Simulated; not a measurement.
A computed series for Li2S: response to strain

Base system: Li$_{2}$S in the anti-fluorite structure (space group Fm-3m, No. 225; a = 5.7057 Å). Axes: x, y, z lie along the cube axes.

Strains are applied to the cell and any free atomic positions relax; under biaxial strain the out-of-plane vector relaxes too.

Computed with PBE (plane waves to 420 eV, PAW, no spin-orbit coupling).

Candidates:
(a) biaxial strain +2.50 %, plane normal [111], relaxed out of plane
(b) biaxial strain +1.67 %, plane normal [111], relaxed out of plane
(c) biaxial strain +2.08 %, plane normal [111], relaxed out of plane
(d) biaxial strain −2.08 %, plane normal [111], relaxed out of plane
(e) biaxial strain −2.50 %, plane normal [111], relaxed out of plane

Notes on the quantities. in-plane stress: mean in-plane stress (compression positive).

Q: Order them by in-plane stress, highest first.

A: (e) biaxial strain −2.50 %, plane normal [111], relaxed out of plane (+2.7 GPa), (d) biaxial strain −2.08 %, plane normal [111], relaxed out of plane (+2.2 GPa), (b) biaxial strain +1.67 %, plane normal [111], relaxed out of plane (-1.5 GPa), (c) biaxial strain +2.08 %, plane normal [111], relaxed out of plane (-1.8 GPa), (a) biaxial strain +2.50 %, plane normal [111], relaxed out of plane (-2.1 GPa)

No phonon test of stability was made.

The program is a code for electronic structure.
